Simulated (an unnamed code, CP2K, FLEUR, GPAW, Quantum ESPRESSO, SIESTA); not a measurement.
## One structure in several programs: BaSn3Pd (I4mm, 5 atoms in the cell)

Self-consistent single point, at a second geometry (lattice scaled by 0.98). First geometry:

```
BaSn3Pd
1.0
   -2.46837     2.46837     5.63511
    2.46837    -2.46837     5.63511
    2.46837     2.46837    -5.63511
Ba Sn Pd
1 3 1
Direct
  0.99999   0.99999   0.00000
  0.24954   0.74954   0.50000
  0.74954   0.24954   0.50000
  0.41256   0.41256   0.00000
  0.65038   0.65038   0.00000
```

Shared settings, as the unnamed code writes them: kpoints.mp_grid.grid = 5 5 5; scf.occupations.method = fermi_dirac; scf.occupations.width = 0.05 eV. Potentials and cutoffs stand in the table.

```csv
code,model,ΔF from the first geometry (meV/atom),pressure (GPa),largest force (eV/Å),cutoff
CP2K,"LDA (Pade form), GPW, TZVP-MOLOPT-SR-GTH basis, GTH-PADE potentials (GTH_POTENTIALS)",-28.2,-1.08,0.231,grid 500 Ry
Quantum ESPRESSO,"LDA (PW92), PseudoDojo standard norm-conserving (LDA) pseudopotentials",-22.5,-0.35,0.121,85 Ry
FLEUR,"LDA (Perdew-Zunger), all-electron FLAPW (FLEUR), scalar-relativistic valence",-22.1,–,–,Kmax 4.2 1/bohr
unnamed code,"LDA (PW92), PAW files made with PBE",-23.2,-0.45,0.129,420 eV
SIESTA,"LDA PW92, numerical atomic orbitals DZP, PseudoDojo LDA standard norm-conserving potentials (rewritten from UPF to PSML)",16.5,3.98,0.228,grid 350 Ry
GPAW,"LDA (Perdew-Wang 92), GPAW PAW datasets LDA (gpaw-data 1.0.1)",-22.7,-0.40,0.108,600 eV
```

Size of the force on each atom (eV/Å): Sizes of forces hide their directions.

```
code                Ba1    Sn2    Sn3    Sn4    Pd5
----------------  -----  -----  -----  -----  -----
CP2K              0.059  0.064  0.064  0.231  0.043
Quantum ESPRESSO  0.046  0.012  0.012  0.121  0.050
unnamed           0.045  0.022  0.022  0.129  0.039
SIESTA            0.186  0.012  0.012  0.018  0.228
GPAW              0.037  0.023  0.023  0.108  0.024
```

A dash marks a value that a program does not give, or that is left out as unsure.

On the unnamed code's run: spin polarisation is off.

The spread over the programs that give each value: ΔF from the first geometry within 44.7 meV/atom; pressure within 5.06 GPa; largest force within 0.123 eV/Å.

CP2K and SIESTA use small atom-centred bases, whose incompleteness enters pressures, forces and empty levels differently from a plane-wave cutoff. FLEUR treats all electrons, but the usual bases taken here (sphere radii, linearisation, local orbitals, empty states) were not tested for convergence, so the values are no reference for the others. The unnamed code's pressure is given at a fixed set of plane waves, as the other plane-wave codes print theirs. In the pressure, SIESTA (by 4.38) lies more than 1 GPa from the median of the plane-wave programs. In the largest force, CP2K (0.231 eV/Å) and SIESTA (0.228 eV/Å) lie well above the plane-wave programs (0.108 to 0.129 eV/Å).

The starting cell comes from a database of computed structures (which also holds hypothetical and non-ambient phases and stackings), without a prior relaxation at this level. For this run, on top of that: lattice scaled by 0.98.

Left out of this page: ABINIT (with a known weakness of the program).

Keys are those of the unnamed code.
